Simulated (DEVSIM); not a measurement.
Device: abrupt CdTe p-n junction, at 300 K.

| layer (left to right) | material | thickness (μm) | Nd (cm⁻³) | Na (cm⁻³) | τn (s) | τp (s) |
|---|---|---|---|---|---|---|
| 1 | CdTe | 2.50 | - | 1.5e15 | 2.9e-9 | 2.9e-9 |
| 2 | CdTe | 33.0 | 1.4e15 | - | 2.9e-9 | 2.9e-9 |

Left contact: ohmic. Right contact: ohmic. Voltage is applied to the left contact. Recombination: SRH at mid-gap, radiative. Mobility is constant in doping.

This is a model device: material constants are rounded textbook-type values typed into the input, and sizes, dopings and lifetimes were drawn at random. Values at 300 K; Nc and Nv go as T^1.5, mobilities as T to minus their exponent, the gap by Varshni's rule with the affinity fixed.

```tsv
parameter	CdTe
gap (eV)	1.5
affinity (eV)	4.28
permittivity	10.2
Nc (cm⁻³)	8e17
Nv (cm⁻³)	1.8e19
μn (cm²/Vs)	1000
μp (cm²/Vs)	80
T exponent of μn	1.7
T exponent of μp	1.5
B (cm³/s)	1e-10
Varshni α (eV/K)	0.00031
Varshni β (K)	108
```

DEVSIM, 1D drift-diffusion, Boltzmann statistics, complete ionisation; no tunnelling, impact ionisation, image-force lowering or self-heating.

The temperature was swept, all else fixed.

```
temperature (K)  dark forward voltage at 1 A/cm² (V)  largest field in the device at zero bias (V/cm)  potential step across the device at zero bias (V)
---------------  -----------------------------------  -----------------------------------------------  -------------------------------------------------
250                                            1.121                                            17000                                              1.187
300                                            1.017                                            16000                                              1.093
350                                            0.911                                            16000                                              0.997
400                                                …                                            15000                                              0.898
450                                            0.697                                            14000                                              0.798
500                                            0.590                                            13000                                              0.697
```

Question: Complete the blanks.

Answer: 
- 400, dark forward voltage at 1 A/cm² (V): 0.804
